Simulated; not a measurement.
# PbAu2: response to strain

Take PbAu2 in the cubic Laves (MgCu2 type) structure (space group Fd-3m, No. 227) as the base.

```xyz
6
Lattice="0.0000 3.9764 3.9764 3.9764 0.0000 3.9764 3.9764 3.9764 0.0000" Properties=species:S:1:pos:R:3 pbc="T T T"
Pb     1.9882     1.9882     1.9882
Pb     0.0000     0.0000     0.0000
Au     2.9823     2.9823     4.9704
Au     2.9823     4.9704     2.9823
Au     4.9704     4.9704     4.9704
Au     4.9704     2.9823     2.9823
```

Cartesian axes are those of the cell as printed.

Strains are applied to the cell and any free atomic positions relax; under stress the whole cell relaxes.

The values are results of PBEsol/PAW, scalar-relativistic without spin-orbit coupling, not measurements.

| change | volume per atom | space group |
|---|---|---|
| base | 20.96 Å³ | Fd-3m (No. 227) |
| isotropic strain +0.21 % | 21.09 Å³ | Fd-3m (No. 227) |
| isotropic strain +2.68 % | 22.69 Å³ | Fd-3m (No. 227) |
| tensor shear ε_xz = −2.98 % | 20.94 Å³ | Imma (No. 74) |
| uniaxial stress, 8 GPa tension along x | 22.47 Å³ | I4_1/amd (No. 141) |

Stability under load was not tested beyond the relaxation. Under uniaxial stress, 8 GPa tension along x the cell stretched strongly along x and shrank along y and z, far beyond a small elastic strain; the atoms keep their Laves arrangement, distorted to tetragonal.
